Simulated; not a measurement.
Output of an unnamed-code run (abridged):

```
WARN dft: RAYON_NUM_THREADS=1 ignored (pool sized by the plan → 1); use --threads N
Pseudopotentials: kind: paw
Pseudopotential: Al, paw, valence charge 3
Pseudopotential: B, paw, valence charge 3
Crystal: 3 atoms, lattice volume = 26.143 Å³
Basis set: ecut = 420 eV, 527 PW (Γ), exchange–correlation on 48×48×48 points (8 copies of the dense FFT grid, shifted against one another)
Bands: 9, of which v1, the nominal top of the filled ones, is band 5 counted from 1 (4 counted from 0)
Symmetry: 24 space group operations
Space group: P6/mmm (ITA 191), of the structure as read, at distance tolerance 3.0e-5 Å
k-points: 210 of 3328
Initial density: superposition of atomic densities (neutral atoms: chi_scale 0, normalization atom), corrected by the library's trained network
Initial wavefunctions: pseudopotential atomic-orbital guess
Eigensolver: davidson
Functional: x = pbe(κ = 0.804, μ = 0.2195149727645171), c = pbe(β = 0.06672455060314922)
SCF iter   1: F=—  HF=-849.456009 eV  |F-HF|=—  |Δ(HF+E_count)|=         —  Δρ=2.70e-3  dr2=2.19e-3  ethr=1.77e-3  ⟨swp⟩=5.2  Hψ=12626  notcnv=0
all-band conjugate gradients solve this SCF's bands
preconditioner: auto → none
SCF iter   2: F=—  HF=-849.455788 eV  |F-HF|=—  |Δ(HF+E_count)|=   2.21e-4  Δρ=1.55e-3  dr2=7.52e-4  ethr=2.43e-5  ⟨swp⟩=1.1  Hψ=3642  notcnv=0
SCF iter   3: F=—  HF=-849.455628 eV  |F-HF|=—  |Δ(HF+E_count)|=   1.61e-4  Δρ=1.50e-4  dr2=9.64e-6  ethr=8.36e-6  ⟨swp⟩=2.2  Hψ=2746  notcnv=0
SCF iter   4: F=—  HF=-849.455619 eV  |F-HF|=—  |Δ(HF+E_count)|=   8.46e-6  Δρ=4.82e-5  dr2=4.57e-7  ethr=1.07e-7  ⟨swp⟩=2.1  Hψ=2521  notcnv=0
iter 5 did not close the SCF: its close was put off for the readings that it lacked (scf_convergence_deferred on its scf_iter line)
SCF iter   5: F=-849.455619 eV  HF=-849.455619 eV  |F-HF|=2.43e-9  |Δ(HF+E_count)|=   3.72e-8  Δρ=8.30e-6  dr2=1.16e-8  ethr=5.08e-9  ⟨swp⟩=2.4  Hψ=2675  notcnv=0
SCF iter   6: F=-849.455619 eV  HF=-849.455619 eV  |F-HF|=5.46e-12  |Δ(HF+E_count)|=  6.42e-10  Δρ=1.00e-6  dr2=1.39e-10  ethr=1.29e-10  ⟨swp⟩=2.9  Hψ=7840  notcnv=0
SCF 1 converged in 6 iterations: F = -849.455619 eV  dr2 = 1.39e-10
SCF converged after 6 iterations
Free energy (F): -849.455619 eV
Harris-Foulkes:  -849.455619 eV  (|F-HF|=5.46e-12)
Internal energy: -849.451902 eV  (E = F + TS)
E sigma→0 (E₀):  -849.453761 eV
Entropy (-TS):   -0.003717 eV (-1.239 meV/atom)
Fermi energy:    11.640417 eV
--- Per-component energies (eV) ---
  E_band       = 42.481043
  E_kinetic    = 125.525537
  E_local      = -31.541564  (includes V_loc(G=0)·N_el)
  E_nonlocal   = 31.399575
  E_hartree    = 16.954791
  E_xc         = -106.057248
  E_vxc        = -108.059133  (∫ρ·V_xc dr)
  E_paw        = -624.293219  (= ΣΔE_a)
  E_vpaw       = -8.752995  (= ΣTr[D̂ρ^β])
  E_aug_tail   = -0.000009  (compensation charges beyond the density's cutoff)
  E_ewald      = -261.439766
  E_smearing   = -0.003717  (= −TS)
  E_closure    = -0.000000  (closes the sum)
  Σ components = -849.455619   (vs F -849.455619, Δ=0.00e0)
--- Forces (eV/Å), atoms counted from 1 ---
  atom   1  Al     0.00000000    -0.00000000     0.00000000
   [... zero for the other atoms too ...]
  max |Σ_I F_I| component: 2.78e-17 eV/Å
--- Stress (GPa, compression-positive) ---
       -4.880979       0.000000       0.000000
       -0.000000      -4.880979       0.000000
        0.000000       0.000000       0.156264
  P = ⅓ Tr σ = -3.2019 GPa (-32.019 kbar)
  The stress holds the Pulay correction. Without it, at fixed plane waves, as pw.x and ABINIT print it: P = -3.4584 GPa
--- Band table (eV; the first three rows and the last of 210) ---
  k-point 0: bands = ["-4.0582", "6.4978", "9.9215", "9.9215", "10.9444", "14.8035", "14.8035", "18.1707", "20.3913"]
  k-point 1: bands = ["-3.9906", "5.9058", "9.9542", "9.9542", "11.6666", "14.8517", "14.8517", "18.1481", "20.4515"]
  k-point 2: bands = ["-3.7896", "4.7045", "10.0471", "10.0471", "13.2534", "14.9923", "14.9923", "18.0869", "20.6057"]
  k-point 209: bands = ["2.6611", "3.5151", "3.8020", "6.0143", "6.9402", "10.0487", "20.0151", "21.8219", "22.9020"]
```

The structure:

```xyz
3
Lattice="1.5160 -2.6258 0.0000 1.5160 2.6258 0.0000 0.0000 0.0000 3.2838" Properties=species:S:1:pos:R:3 pbc="T T T"
Al     0.0000     0.0000     0.0000
B      1.5160     0.8753     1.6419
B      1.5160    -0.8753     1.6419
```

Reconstruct the input of this run.

Other spellings and defaults could give the same log, and not every line can be read from it. The input that was run (DFT, PBE, plane waves, default PAW files):

Unnamed-code input:
```yaml
crystal:
  lattice:
    - [1.51598700, -2.62576600, 0.00000000]
    - [1.51598700, 2.62576600, 0.00000000]
    - [0.00000000, 0.00000000, 3.28379800]
  atoms:
    - { symbol: Al, position: [0.00000000, 0.00000000, 0.00000000] }
    - { symbol: B, position: [0.33333333, 0.66666667, 0.50000000] }
    - { symbol: B, position: [0.66666667, 0.33333333, 0.50000000] }
basis:
  ecutwfc: 420.0
kpoints:
  mp_grid:
    grid: [16, 16, 13]
hamiltonian:
  xc: pbe
  pseudopotentials:
    kind: paw
scf:
  occupations:
    method: gaussian
    width: 0.136
output:
  forces: true
  eigenvalues: true
  stress: true
```

The starting cell has typed, rounded lattice constants, without a prior relaxation at this level. Its lattice was rescaled by a random factor within 2.5 % of one. With a pressure of about -3 GPa the cell is away from its equilibrium volume at this level. The unnamed code's pressure includes its estimate of the finite-basis (Pulay) stress.

The unnamed code is a quantum-chemistry and plane-wave program.
